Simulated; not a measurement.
Substrate model: alpha-Al2O3(0001), fully hydroxylated, (sqrt3 x sqrt3)R30 cell, 3 oxygen layers, lowest OH layer fixed; cell 8.3 x 8.3 Å at 120°; about 4 Å thick over the host's atoms, 18 atoms held. The numbers are results of PBE-D3(BJ) (plane waves to 420 eV, PAW), not measurements. k mesh 1 x 1 x 1. The slab states were run without spin polarisation. Slab thickness, cell and mesh are as stated and are not converged limits. Energies are static: no zero-point or thermal part. Each state was relaxed from one prepared geometry.

One H2O a cell is brought to the surface left by an earlier step (the surface fragment of SiF4 exchanges a second ligand with a neighbouring O-H group), after HF has left. Relaxed result near the molecule:

```
atom     x (Å)  y (Å)  z (Å)
------  ------  -----  -----
O(0)    -6.388  5.425  6.226
O(1)    -1.910  2.761  6.440
O(3)    -3.890  4.225  6.308
O(5)    -8.742  4.181  6.169
O(6)    -1.600  5.425  6.080
O(7)    -4.097  1.269  6.108
O(8)    -6.438  2.796  6.155
Al(9)   -2.455  1.383  5.325
Al(10)  -4.780  5.503  5.354
Al(12)  -7.202  4.137  4.992
Al(13)  -2.385  4.168  4.885
H(48)   -6.778  6.325  6.240
H(53)   -8.507  4.305  7.104
H(54)   -1.616  5.351  7.045
H(55)   -4.701  2.039  6.064
H(56)   -6.613  2.996  7.100
Si(a0)  -3.020  3.441  7.412
F(a1)   -3.861  2.565  8.443
F(a2)   -2.282  4.439  8.456
O(c0)   -7.003  4.156  8.454
H(c1)   -6.517  4.200  9.290
H(c2)   -6.586  4.808  7.825
```

Task: What is the adsorption energy against the free H2O and the slab before, and how much of it is dispersion?

Result: -0.69 eV (negative: bound); the D3 term gives -0.18 eV of it. Its closest contacts to the rest of the cell: H(c2)...O(0) 1.73 Å, O(c0)...H(56) 1.83 Å, H(c2)...H(56) 1.95 Å.
